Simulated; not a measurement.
Worked sum: energy change on adding H to slab B from H2 (gas)

Consider the energy change on adding H to slab B from H2 (gas). Reaction: cell B + 1/2 H2 (gas) → cell A. A negative value means that the right-hand side lies lower.

A: a slab of Pt (fcc, Fm-3m) cut along (111), 37 atoms, hexagonal cell of 8.43 Å (61.5 Å²), symmetry P3m1 within 0.02 Å, 7.8 Å thick under 15 Å of vacuum, in-plane vectors held at the crystal's; planes from bottom to top: Pt9 × 4 | H; added, foreign or displaced atoms, above the top plane: H bound to 3 Pt at 1.86 Å; against B it holds H more, on a cell with nine atoms a plane. Spin state of A with PBE: run without spin.

B: a slab of Pt (fcc, Fm-3m) cut along (111), 36 atoms, hexagonal cell of 8.43 Å (61.5 Å²), symmetry P-3m1 within 0.02 Å, 6.9 Å thick under 16 Å of vacuum, in-plane vectors held at the crystal's; planes from bottom to top: Pt9 × 4; all atoms within 0.5 Å of the crystal's sites, so no reconstruction; spin state with PBE: run without spin.

The program with PAW potentials; structures come from PBE relaxations, nuclei static, no net charge. The program runs with its default PAW set. Other levels take these structures. The lattices are those relaxed with PBE, so at other levels the solids can be strained, which adds to the spread. Larger cells are relaxed from a start prepared with the learned potential CHGNet, on a coarser mesh till forces fall under 0.03 eV/Å, which some starts already meet. A dispersion term (D3(BJ), or D4 for r2SCAN) was computed beside these levels and is taken off wherever the name lacks it. The PAW files were made for PBE and serve at the other functionals too. Space groups of crystals are read within 0.01 Å. Spin-orbit coupling is left out. Cell A has symmetry P3m1 within 0.02 Å and got no random move, so less symmetric positions, which may lie lower, weren't tried.

Total energies of the cells in eV, at zero smearing width. They compare only within one column; the weights balance every element.

| cell | atoms | weight | r2SCAN | PBEsol |
|---|---|---|---|---|
| A: Pt(111) slab with H | 37 | +1 | -451327.52927 | -445818.58710 |
| B: Pt(111) slab | 36 | −1 | -451311.04473 | -445802.29422 |
| H2 (gas) | 2 | −1/2 | -31.88989 | -31.21752 |

r2SCAN: (-451327.52927) − (-451311.04473) − 1/2 × (-31.88989) = -0.540 eV.

PBEsol: (-445818.58710) − (-445802.29422) − 1/2 × (-31.21752) = -0.684 eV.

What follows from the r2SCAN value: Per mole of the reaction as written, -0.540 eV × 96.485 = -52.1 kJ.
